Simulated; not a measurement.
AlP (I-4m2), r2SCAN with spin-orbit coupling, rigid bands run with an electronic-structure code: Condition of this run: biaxial stress xx = yy = -2 GPa (compression positive) (the target of the relaxation). band gap 1.75 eV, N_c = 6.21e18 cm⁻³ and N_v = 1.30e19 cm⁻³ at 300 K, conductivity masses along z (a = (0.00, 2.78, 2.70) Å; b = (2.78, 0.00, 2.70) Å; c = (2.78, 2.78, 0.00) Å) of 0.785 mₑ (electrons) and 0.518 mₑ (holes). Take k_BT = 0.02585 eV.

Q: Find the intrinsic carrier density and the intrinsic Fermi level.

A: n_i = √(N_c N_v) exp(−E_g/2k_BT) = 8.98e18 × exp(−33.85) = 1.8e4 cm⁻³. The level lies (k_BT/2) ln(N_v/N_c) = 10 meV from mid-gap (positive towards the conduction band). Each 0.1 eV added to the gap lowers n_i by a factor of 6.9.

Q: What built-in voltage has an abrupt junction with N_A = 1e17 and N_D = 1e17 cm⁻³, all dopants ionised?

A: V_bi = E_g/e − (k_BT/e) ln(N_c N_v/(N_A N_D)) = 1.75 − 0.02585 × 9.00 = 1.52 V. It follows the computed gap one for one.

Q: A film of it is 2 nm thick, with its normal along the direction named. Estimate the confinement energies in an infinite well.

A: ħ²π²/(2m t²) = 0.376 eV·nm²/(m/mₑ × t²) gives 120 meV for electrons and 181 meV for holes, so the gap would widen to about 2.05 eV. Finite barriers and nonparabolic bands lower this, and with several valleys or bands the heaviest mass along the normal sets the lowest level, not this average.

Rigid, parabolic bands with the computed gap; masses take one relaxation time for all states.
